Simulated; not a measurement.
A structure of Ru 3C slid on a slip plane (in a parent form that need not be the stable one) off equilibrium:

```yaml
crystal:
  lattice:
    - [2.69534, 0.00000, 0.00000]
    - [-1.34767, 2.33423, 0.00000]
    - [0.00000, 0.31123, 19.80663]
  atoms:
    - { symbol: Ru, position: [0.00000, 0.00000, 0.00000] }
    - { symbol: Ru, position: [0.32593, 0.65185, 0.11111] }
    - { symbol: Ru, position: [0.65185, 0.30370, 0.22222] }
    - { symbol: Ru, position: [0.97778, 0.95556, 0.33333] }
    - { symbol: Ru, position: [0.30370, 0.60741, 0.44444] }
    - { symbol: Ru, position: [0.62963, 0.25926, 0.55556] }
    - { symbol: Ru, position: [0.95556, 0.91111, 0.66667] }
    - { symbol: Ru, position: [0.28148, 0.56296, 0.77778] }
    - { symbol: Ru, position: [0.60741, 0.21481, 0.88889] }
```

These are PBE (plane waves to 420 eV, PAW) values and carry that method's errors. Spin–orbit coupling is left out; the runs are not spin-polarised. Its k-point mesh 27×27×5, Fermi–Dirac width 0.1 eV.

Task: What forces act on the atoms (eV/Å, in the order given)?

Result: 
```json
[
 {"atom": "Ru1", "Fx": "0.000", "Fy": "-0.373", "Fz": "0.292"},
 {"atom": "Ru2", "Fx": "0.000", "Fy": "-0.164", "Fz": "-0.050"},
 {"atom": "Ru3", "Fx": "0.000", "Fy": "0.034", "Fz": "0.003"},
 {"atom": "Ru4", "Fx": "0.000", "Fy": "0.002", "Fz": "0.004"},
 {"atom": "Ru5", "Fx": "0.000", "Fy": "0.000", "Fz": "0.000"},
 {"atom": "Ru6", "Fx": "0.000", "Fy": "-0.002", "Fz": "-0.004"},
 {"atom": "Ru7", "Fx": "0.000", "Fy": "-0.034", "Fz": "-0.003"},
 {"atom": "Ru8", "Fx": "0.000", "Fy": "0.164", "Fz": "0.050"},
 {"atom": "Ru9", "Fx": "0.000", "Fy": "0.373", "Fz": "-0.292"}
]
```
